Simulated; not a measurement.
An H-capped Ge nanowire along [112], 24 atoms a period besides the caps, off equilibrium:

```
CELL_PARAMETERS angstrom
     22.50000     0.00000     0.00000
      0.00000    22.50000     0.00000
      0.00000     0.00000     7.05453
ATOMIC_POSITIONS crystal
  Ge 0.30857 0.52862 0.00000
  Ge 0.35531 0.44276 0.16667
  Ge 0.37868 0.47138 0.50000
  Ge 0.37868 0.61449 0.00000
  Ge 0.40205 0.64311 0.33333
  Ge 0.42542 0.38551 0.66667
  Ge 0.44879 0.41414 0.00000
  Ge 0.44879 0.55724 0.50000
  Ge 0.47216 0.58586 0.83333
  Ge 0.49553 0.32827 0.16667
  Ge 0.51890 0.35689 0.50000
  Ge 0.51890 0.50000 0.00000
  Ge 0.54227 0.52862 0.33333
  Ge 0.54227 0.67173 0.83333
  Ge 0.56564 0.70035 0.16667
  Ge 0.58901 0.29965 0.00000
  Ge 0.58901 0.44276 0.50000
  Ge 0.61238 0.47138 0.83333
  Ge 0.61238 0.61449 0.33333
  Ge 0.63575 0.64311 0.66667
  Ge 0.65912 0.38551 0.00000
  Ge 0.68249 0.41414 0.33333
  Ge 0.68249 0.55724 0.83333
  Ge 0.70586 0.58586 0.16667
  H  0.29414 0.51095 0.79418
  H  0.25086 0.54629 0.10291
  H  0.31202 0.38974 0.16667
  H  0.32096 0.48905 0.60291
  H  0.34982 0.66750 0.89709
  H  0.34433 0.66078 0.43624
  H  0.44534 0.69613 0.33333
  H  0.38213 0.33250 0.66667
  H  0.45224 0.27525 0.16667
  H  0.54776 0.30387 0.60291
  H  0.51341 0.72475 0.73043
  H  0.50792 0.71802 0.26957
  H  0.60893 0.75337 0.16667
  H  0.57458 0.28198 0.79418
  H  0.61787 0.24663 0.10291
  H  0.67904 0.69613 0.66667
  H  0.71683 0.36784 0.89709
  H  0.72577 0.46715 0.33333
  H  0.71134 0.36112 0.43624
  H  0.74020 0.53957 0.73043
  H  0.73471 0.53285 0.26957
  H  0.74914 0.63888 0.16667
```

All values below come from PBE (plane waves to 420 eV, PAW). Mesh 1×1×6. No spin polarisation. Isolated but for its images some 11 Å away. An idealised model, cut from the bulk lattice. Values not marked SOC lack spin–orbit coupling. Fermi–Dirac width 0.02 eV.

Task: What forces act on the atoms (eV/Å, in the order given)?

Result: 
| atom | Fx | Fy | Fz |
|---|---|---|---|
| Ge1 | 0.378 | 0.082 | 0.470 |
| Ge2 | 0.298 | 0.512 | -0.032 |
| Ge3 | 0.527 | -0.327 | -0.534 |
| Ge4 | 0.143 | -0.447 | 0.309 |
| Ge5 | -0.182 | -0.526 | -0.204 |
| Ge6 | 0.358 | 0.439 | 0.013 |
| Ge7 | -0.119 | -0.146 | 0.041 |
| Ge8 | -0.105 | 0.042 | -0.022 |
| Ge9 | -0.032 | 0.128 | 0.006 |
| Ge10 | 0.442 | 0.395 | -0.032 |
| Ge11 | -0.426 | 0.451 | -0.534 |
| Ge12 | -0.015 | -0.018 | -0.036 |
| Ge13 | 0.014 | 0.018 | 0.047 |
| Ge14 | 0.305 | -0.366 | 0.319 |
| Ge15 | 0.315 | -0.364 | -0.345 |
| Ge16 | 0.004 | 0.387 | 0.470 |
| Ge17 | 0.062 | -0.094 | -0.022 |
| Ge18 | 0.132 | -0.006 | 0.006 |
| Ge19 | 0.082 | 0.100 | -0.032 |
| Ge20 | -0.342 | -0.419 | 0.024 |
| Ge21 | -0.467 | 0.050 | 0.309 |
| Ge22 | -0.479 | -0.284 | -0.204 |
| Ge23 | -0.420 | 0.225 | 0.319 |
| Ge24 | -0.420 | 0.236 | -0.345 |
| H25 | -0.188 | 0.061 | 0.064 |
| H26 | -0.135 | 0.051 | 0.089 |
| H27 | -0.139 | -0.192 | -0.009 |
| H28 | -0.135 | -0.005 | -0.100 |
| H29 | -0.087 | 0.179 | -0.123 |
| H30 | -0.139 | 0.028 | 0.083 |
| H31 | -0.194 | 0.057 | 0.113 |
| H32 | -0.157 | -0.192 | -0.002 |
| H33 | -0.160 | -0.175 | -0.009 |
| H34 | 0.022 | -0.133 | -0.100 |
| H35 | -0.102 | 0.172 | -0.129 |
| H36 | 0.151 | 0.175 | 0.016 |
| H37 | 0.118 | 0.113 | 0.005 |
| H38 | 0.098 | -0.172 | 0.064 |
| H39 | 0.077 | -0.122 | 0.089 |
| H40 | 0.158 | 0.193 | -0.007 |
| H41 | 0.193 | -0.050 | -0.123 |
| H42 | 0.095 | -0.179 | 0.113 |
| H43 | 0.055 | -0.130 | 0.083 |
| H44 | 0.189 | -0.066 | -0.129 |
| H45 | 0.141 | 0.183 | 0.016 |
| H46 | 0.088 | 0.138 | 0.005 |
